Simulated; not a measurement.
Point defect Mg on the Al site + N vacancy (Mg_Al+V_N) in wurtzite AlN

Computed with PBE, PAW (plane waves to 420 eV). Cell: 96 sites, 3×2×2 repeats of a cell of 8 atoms; final energies on a 2×2×2 shifted mesh. Sites at the start: the Al site; N 1.91 Å away, along c. Energies of charged states are corrected for periodic images (point charge plus alignment at distant sites). Dielectric constants: PBE linear response of the host. Host gap at this level: 4.03 eV. These values are not converged in cell size to better than tenths of an eV. The semilocal functional narrows the gap, so deep levels can fall outside it. Spin–orbit coupling is left out. Each state is the lowest found from its start.

Formation energies E_f are given with the Fermi level at the valence-band maximum. Chemical conditions: Al-rich (Δμ(Al) = 0.00 eV, Δμ(N) = -2.74 eV, Δμ(Mg) = -0.035 eV, bounded by Mg17Al12 (I-43m); only phases computed here count, gases as isolated molecules at 0 K). Reference phases: Al: fcc Al, Mg: hcp Mg, N: N2 molecule in a box.

The name describes the start; the neighbours show where the atoms ended.

Charges with a result: +2, +1, 0. Others weren't obtained, and one of them could lie lower, also by skipping a charge.

```tsv
charge	moment (μB)	largest move off a lattice site (Å)	neighbours of the last Mg atom of the defect at the end (Å)	image correction with alignment (eV)	E_f, Al-rich (eV)
+2†	not spin-polarised	0.43	N 1.96, N 1.96, N 1.97, N 2.71, Al 2.85, Al 2.85, Al 2.85	0.67	–
+1	1.0	0.21	N 1.99, N 1.99, N 1.99, N 2.91, Al 2.97, Al 2.97, Al 2.97	0.14	1.70
0†	not spin-polarised	0.12	N 2.01, N 2.01, N 2.01	0.05	2.36
```

† Not settled in this cell, so no level is given: charge +2: no spin-polarised start tried; charge 0: a correction for the charge's moments that the other states lack.

Flagged in the runs: a host whose relaxation on this sampling wasn't shown to rest, a strain field that reaches the edge of the cell.

All states together cost roughly 50 core-minutes.
